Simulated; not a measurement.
Starting structure for the (100) surface of bcc W in its 1x1 cell (the real clean face reconstructs), outermost plane spacing 1.59 Å in the ideal cut.

```xyz
4
Lattice="3.1843 0.0000 0.0000 0.0000 3.1843 0.0000 0.0000 0.0000 21.0000" Properties=species:S:1:pos:R:3 pbc="T T T"
W      1.5921     1.5921     8.1118
W      0.0000     0.0000     9.7039
W      1.5921     1.5921    11.2961
W      0.0000     0.0000    12.8882
```

These are PBE (plane waves to 420 eV, PAW) values and carry that method's errors.

Slab: 4 atoms, 4.8 Å thick at the start (thin: gaps and levels are the slab's own); k 12x12x1, smearing 0.1 eV, dipole-corrected; all atoms relaxed; held to the start's symmetry, so lower structures may exist; no spin, no spin-orbit, no U.

**Question.** Which atoms move most when this structure relaxes, how far, and what energy is gained?

**Answer.** the energy falls by 0.49 eV. Moves over a fifth of the largest (Å, atoms counted from 1):

| atom | Δx | Δy | Δz |
|---|---|---|---|
| W1 | 0.00 | 0.00 | 0.17 |
| W4 | 0.00 | 0.00 | -0.17 |
| W2 | 0.00 | 0.00 | -0.08 |
| W3 | 0.00 | 0.00 | 0.08 |

Path of the relaxation:

```csv
step,E − E_final (eV),largest force component (eV/Å)
1,0.492,1.923
2,0.047,0.868
3,0.016,0.417
4,0.002,0.140
5,0.000,0.008
6,0.000,0.009
```
